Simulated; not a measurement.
Where the default PAW files enter, the runs use the earlier of the program's two default sets.

Here is the system:

```
O2Si
1.0
    4.99265     0.00000     0.00000
    0.00000     6.93393     0.00000
    0.00000     0.00000     4.99265
Si O
4 8
Cartesian
  1.50449   3.46697   3.48816
  4.00081   1.73348   4.00081
  3.48816   0.00000   1.50449
  0.99184   5.20045   0.99184
  1.19130   4.71431   4.46128
  3.02769   2.98083   3.68762
  3.80135   1.24734   0.53137
  1.96496   6.44779   1.30503
  1.30503   3.95310   1.96496
  4.46128   5.68659   1.19130
  3.68762   0.48614   3.02769
  0.53137   2.21962   3.80135
```

Space group of this cell: P4_12_12. The cell is taken as given.

Calculation: r2SCAN (plane waves, PAW).

The current runs along the normal of the first two printed vectors; no spin-orbit coupling. Scaled by the factor s: all lengths (ions clamped). The meshes follow the cell: 6×6×6 and 6×6 across at s = 0.98, 6×6×6 and 6×6 across at s = 1.00, 6×4×6 and 6×4 across at s = 1.02.

```tsv
s	mean pressure (GPa)	band gap (eV)
0.98	12.2	?
1.00	0.1	6.34
1.02	-9.2	5.99
```

Problem. Take the slope of the band gap against ln s from the two given rows, extrapolate to s = 0.98, and say what the run there gives.

Solution. Slope = (5.99 − 6.34) / ln 1.02 = -17.7 eV. The line gives 6.34 + (-17.7) × ln 0.98 = 6.70 eV. The run gives 6.63 eV, 0.07 eV under the line, 19 % of the predicted step.
